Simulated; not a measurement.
# Variants of one calculation on InSe (P1, 4 atoms in the cell)

```xyz
4
Lattice="2.0233 1.1682 8.6085 -2.0233 1.1682 8.6085 0.0000 -2.3364 8.6085" Properties=species:S:1:pos:R:3 pbc="T T T"
In     0.0272     0.0173     2.8614
In    -0.0007    -0.0105     0.0494
Se    -0.0343    -0.0013    16.0016
Se     0.0078    -0.0056    21.3161
```

Base run A: HSE06, default PAW files made with PBE, self-consistent single point.

Its settings: basis.ecutwfc = 420 eV; kpoints.mp_grid.grid = 3 3 3; hamiltonian.xc = hse06; hamiltonian.pseudopotentials = {kind: paw} (the program's default PAW files); scf.occupations.method = fixed.

The starting cell comes from a database of computed structures (which also holds hypothetical and non-ambient phases and stackings), without a prior relaxation at this level. Its atoms were displaced at random from the sites of space group no. 160. The program's pressure includes its estimate of the finite-basis (Pulay) stress. Another mesh or the band path of this cell gives a smaller gap, so this value is not converged in the mesh.

ΔF is the free energy per atom less that of run A. A dash stands where there is no value to compare (another energy zero or no entropy term, no result, no spin, no clean gap, or a mesh too coarse for one). Absolute energies have different zeros for different potentials, functionals, Hubbard and dispersion terms and are not compared across them.

Run A gave: pressure (GPa) 0.72; largest force (eV/Å) 0.219; gap on the mesh (eV) 1.917.

Runs:
- B: hamiltonian.xc: hse06 → pbesol [PBEsol]
- C: hamiltonian.xc: hse06 → pbe0 [PBE0]
- D: kpoints.mp_grid.shift: default → 0.5 0.5 0.5
- E: scf.convergence.dr2_threshold: default (1e-07 eV) → 1e-10 eV
- F: scf.exx.singularity: default → gygi_baldereschi
- G: scf.mixing.algorithm: default (the program chose MSR1) → anderson; scf.mixing.beta: default → 0.9

### Question
What does run C change against A?

### Answer
The pressure goes from 0.72 to 0.57 GPa, the largest force goes from 0.219 to 0.227 eV/Å and the gap on the mesh goes from 1.917 to 2.521 eV.

### Question
What does run B change against A?

### Answer
The pressure goes from 0.72 to 0.13 GPa, the largest force goes from 0.219 to 0.279 eV/Å and the gap on the mesh goes from 1.917 to 1.298 eV.

```
run  ΔF (meV/atom)  pressure (GPa)  largest force (eV/Å)  gap on the mesh (eV)
---  -------------  --------------  --------------------  --------------------
A             0.00            0.72                 0.219                 1.917
B                –            0.13                 0.279                 1.298
C                –            0.57                 0.227                 2.521
D             1.33            0.71                 0.225                 1.149
E             0.00            0.72                 0.219                 1.917
F                –            0.70                 0.218                 1.917
G             0.00            0.72                 0.218                 1.917
```

Keys are those of the program.
